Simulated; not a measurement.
Unnamed-code run on ZnPt3 (P4mm, 4 atoms in the cell): self-consistent single point.

Method: PBEsol, default PAW files made with PBE (plane waves; the unnamed code).

The change in words: lattice scaled by 0.98; basis.ecutrho_ratio: default → 2. Reference geometry:
```
CELL_PARAMETERS angstrom
      3.91025     0.00000     0.00000
      0.00000     3.91025     0.00000
      0.00000     0.00000     3.91025
ATOMIC_POSITIONS crystal
  Zn 0.00000 0.00000 0.01279
  Pt 0.50000 0.50000 0.00000
  Pt 0.00000 0.50000 0.50000
  Pt 0.50000 0.00000 0.50000
```

Reference input (self-consistent single point, DFT, PBEsol, plane waves, default PAW files made with PBE): basis.ecutwfc = 30.9 Ry; kpoints.mp_grid.grid = 7 7 7; hamiltonian.xc = pbesol; hamiltonian.pseudopotentials = {kind: paw} (the program's default PAW files); scf.occupations.method = gaussian; scf.occupations.width = 0.0073 Ry. This run's input differs from it in these lines:

Unnamed-code input:
```diff
@@ -3,12 +3,13 @@
   lattice:
-    - [3.910246, 0.000000, 0.000000]
-    - [0.000000, 3.910246, 0.000000]
-    - [0.000000, 0.000000, 3.910246]
+    - [3.832041, 0.000000, 0.000000]
+    - [0.000000, 3.832041, 0.000000]
+    - [0.000000, 0.000000, 3.832041]
   atoms:
-    - { symbol: Zn, position_ang: [0.000000, 0.000000, 0.050000] }
-    - { symbol: Pt, position_ang: [1.955123, 1.955123, 0.000000] }
-    - { symbol: Pt, position_ang: [0.000000, 1.955123, 1.955123] }
-    - { symbol: Pt, position_ang: [1.955123, 0.000000, 1.955123] }
+    - { symbol: Zn, position_ang: [0.000000, 0.000000, 0.049000] }
+    - { symbol: Pt, position_ang: [1.916020, 1.916020, 0.000000] }
+    - { symbol: Pt, position_ang: [0.000000, 1.916020, 1.916020] }
+    - { symbol: Pt, position_ang: [1.916020, 0.000000, 1.916020] }
 basis:
   ecutwfc: 30.9 Ry
+  ecutrho_ratio: 2
 kpoints:
```

Output (repeated stretches shortened):

```
SCF iter   1: F=—  HF=-40433.609703 eV  |F-HF|=—  |Δ(HF+E_count)|=         —  Δρ=1.01e-2  dr2=5.71e-2  ethr=1.77e-3  ⟨swp⟩=5.9  Hψ=5963  notcnv=0  defer=3
all-band conjugate gradients solve this SCF's bands
preconditioner: auto → Kerker (q_TF=auto, 2.802 Å⁻¹)
SCF iter   2: F=—  HF=-40433.598698 eV  |F-HF|=—  |Δ(HF+E_count)|=   1.10e-2  Δρ=4.81e-3  dr2=1.47e-2  ethr=8.65e-5  ⟨swp⟩=1.8  Hψ=2341  notcnv=0  defer=5
   [... lines left out ...]
SCF iter   4: F=—  HF=-40433.594995 eV  |F-HF|=—  |Δ(HF+E_count)|=   4.08e-4  Δρ=5.93e-4  dr2=1.60e-4  ethr=1.10e-6  ⟨swp⟩=2.0  Hψ=2255  notcnv=0  defer=5
SCF iter   5: F=—  HF=-40433.594970 eV  |F-HF|=—  |Δ(HF+E_count)|=   2.43e-5  Δρ=1.54e-4  dr2=1.64e-5  ethr=2.42e-7  ⟨swp⟩=2.3  Hψ=2224  notcnv=0  defer=5
SCF iter   6: F=—  HF=-40433.594965 eV  |F-HF|=—  |Δ(HF+E_count)|=   5.87e-6  Δρ=2.59e-5  dr2=4.03e-7  ethr=2.49e-8  ⟨swp⟩=2.3  Hψ=2191  notcnv=0  defer=5
SCF iter   7: F=-40433.594964 eV  HF=-40433.594964 eV  |F-HF|=1.22e-8  |Δ(HF+E_count)|=   4.18e-8  Δρ=6.81e-6  dr2=2.26e-8  ethr=1.52e-10  ⟨swp⟩=7.9  Hψ=6910  notcnv=0
SCF 1 converged in 7 iterations: F = -40433.594964 eV  dr2 = 2.26e-8
Free energy (F): -40433.594964 eV
Internal energy: -40433.574029 eV  (E = F + TS)
E sigma→0 (E₀):  -40433.584497 eV
Entropy (-TS):   -0.020936 eV (-5.234 meV/atom)
Fermi energy:    21.664131 eV
--- Forces (eV/Å), atoms counted from 1 ---
  atom   1  Zn     0.00000000     0.00000000    -0.31010953
  atom   2  Pt     0.00000000     0.00000000    -0.06466357
  atom   3  Pt    -0.00000000     0.00000000     0.18738400
  atom   4  Pt     0.00000000     0.00000000     0.18738400
--- Stress (GPa, compression-positive) ---
        9.228649       0.000000       0.000000
        0.000000       9.228649       0.000000
        0.000000       0.000000       9.234094
  P = ⅓ Tr σ = 9.2305 GPa (92.305 kbar)
  The stress holds the Pulay correction, which leaves out the density cutoff's part. Without it, at fixed plane waves, as pw.x and ABINIT print it …
settings of this run that can trade accuracy for cost: basis.ecutrho_ratio < 4. Do not mix this run's numbers with those of runs without the same settings …
```

The run converged in 7 iterations. Against the reference run the free energy goes up by 2.0 meV/atom, the pressure goes from -6.10 to 9.23 GPa and the largest force goes from 0.219 to 0.310 eV/Å. The density cutoff changed along with the lattice, and its error in the energy can be as large as this small energy difference, which is therefore not the cost of the compression alone. The full log also holds: “WARN basis.ecutrho_ratio = 2 (ecutrho = 840.8318350010292 eV) is below the records' recommended cutoff”.

The starting cell comes from a database of computed structures (which also holds hypothetical and non-ambient phases and stackings), without a prior relaxation at this level. Its lattice was rescaled by up to half a per cent. One atom was moved a little off its site on purpose. For this run, on top of that: lattice scaled by 0.98. Spin polarisation is off. The unnamed code's pressure includes its estimate of the finite-basis (Pulay) stress. The density cutoff lies below the one recommended for these files.
